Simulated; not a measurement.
Start from Pd in the fcc (Cu type) structure (space group Fm-3m, No. 225; relaxed with 0.1 eV smearing).

```yaml
crystal:
  lattice:
    - [0.00000, 1.97275, 1.97275]
    - [1.97275, 0.00000, 1.97275]
    - [1.97275, 1.97275, 0.00000]
  atoms:
    - { symbol: Pd, position: [0.00000, 0.00000, 0.00000] }
```

Cartesian axes are those of the cell as printed.

All numbers come from plane-wave PAW DFT at the PBE level (unnamed code 420 eV), no spin-orbit coupling.

One thing is altered: uniaxial strain ε_zz = +1.50 %, all other strain components held at zero; the atoms relax in the strained cell.

Task: Predict the stress tensor and what it implies for the stiffness.

Result: Stress of the strained cell less that of the base (GPa, compression positive):
```
   -2.1     0.0     0.0
    0.0    -2.1     0.0
    0.0     0.0    -2.9
```

Then −Δσ_ii/ε with ε = 0.0150 gives secant stiffness values (nonlinear terms included at this strain): C33 ≈ 193 GPa, C13 ≈ 140 GPa and C23 ≈ 140 GPa.

Stability against distortions was not tested. The final runs are not spin-polarised.
